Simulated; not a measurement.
**How the smallest direct gap on the k points sampled of CaO (Fm-3m, No. 225, 8 atoms in the cell; start mp-1079707) moves with the method**

No measured value is used here. The 8-atom cell is a supercell of rock salt that folds the X point onto Γ, so the direct gap in this cell is the indirect Γ–X gap of the primitive cell, not CaO's true direct gap.

Unless a cell is named, each level is at its own relaxed cell (LDA 13.04, PBEsol 13.54, r²SCAN+rVV10 13.65 Å³/atom).

Problem. Put these levels in order of the smallest direct gap on the k points sampled that they give for CaO (Fm-3m, No. 225, 8 atoms in the cell; start mp-1079707), smallest first: HSE06, LDA, PBE0, PBEsol, r²SCAN+rVV10.

Solution. LDA (3.45 eV), PBEsol (3.54 eV), r²SCAN+rVV10 (4.16 eV), HSE06 (5.31 eV), PBE0 (6.05 eV)

Computed values are for a static lattice.  Values are at the level's own equilibrium cell; PBE0 at the PBE-D3(BJ) cell; HSE06 at the PBE-D3(BJ) cell. Cutoffs and k meshes differ between the levels. The program's density-functional and Hartree–Fock values are scalar-relativistic unless marked +SOC, with PAW data made under PBE.

A start named mp-… is a Materials Project structure, which need not be a measured phase.
